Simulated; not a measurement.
Base system: BaZrO₃ in the cubic perovskite structure (space group Pm-3m, No. 221; a = 4.2272 Å). Axes: x, y, z lie along the cube axes.

Level of theory: PBE/PAW, no spin-orbit coupling.

Strains are applied to the cell and any free atomic positions relax; under biaxial strain the out-of-plane vector relaxes too.

One change was made to it. Results:

The band gap shrinks by 0.24 eV to 2.94 eV; the shortest interatomic distance drops by 0.059 bohr (3.994 bohr → 3.935 bohr); the energy grows by 25 meV/atom.

Which change produced these results?
(A) biaxial strain +1.80 %, plane normal [001], relaxed out of plane
(B) biaxial strain +3.00 %, plane normal [001], relaxed out of plane
(C) biaxial strain +2.40 %, plane normal [001], relaxed out of plane

B, biaxial strain +3.00 %, plane normal [001], relaxed out of plane. For comparison, the band gap in the other runs: biaxial strain +1.80 %, plane normal [001], relaxed out of plane gives 3.03 eV; biaxial strain +2.40 %, plane normal [001], relaxed out of plane gives 2.98 eV.

Stability against distortions was not tested.
